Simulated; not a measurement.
A stack in vacuum: Pt-slab (2×2; a thin slab with the close-packed hexagonal face of Pt, 16 Pt atoms in this cell) on WS2 (√3×√3), started at parallel, no shift (WS2 trigonal-prismatic (1H); layers strained to one cell); the local minimum reached from a spacing of 2.9 Å, and another start can end elsewhere.

Computed with PBE+D3(BJ) (plane waves to 420 eV, PAW). No spin–orbit coupling; with elements this heavy it can move edges by tenths of an eV. Its k-point mesh 9×9×1, Fermi–Dirac width 0.05 eV. A dipole correction is on.

Problem. Predict its spacing, binding and band alignment.

Solution. 
- gap between facing atomic planes = 2.38 Å
- step of the vacuum level across the stack (top less bottom) = +0.97 eV
- in-plane strain of Pt-slab against the same thin slab relaxed alone = +1.1 %
- interaction energy of the frozen layers = -81.5 meV/Å²
- interaction energy without the D3 term at this geometry = -1.1 meV/Å²
- work functions of the lower and upper faces = 4.76 and 5.73 eV
- estimate of the barrier from a rigid shift of the sheet's edges = withheld, since binding this strong or this close can mix the sheet's bands with the metal's
- work function of the free Pt-slab face = 5.70 eV
- electron barrier by the Schottky–Mott rule, from the layers frozen as in the stack = 1.95 eV
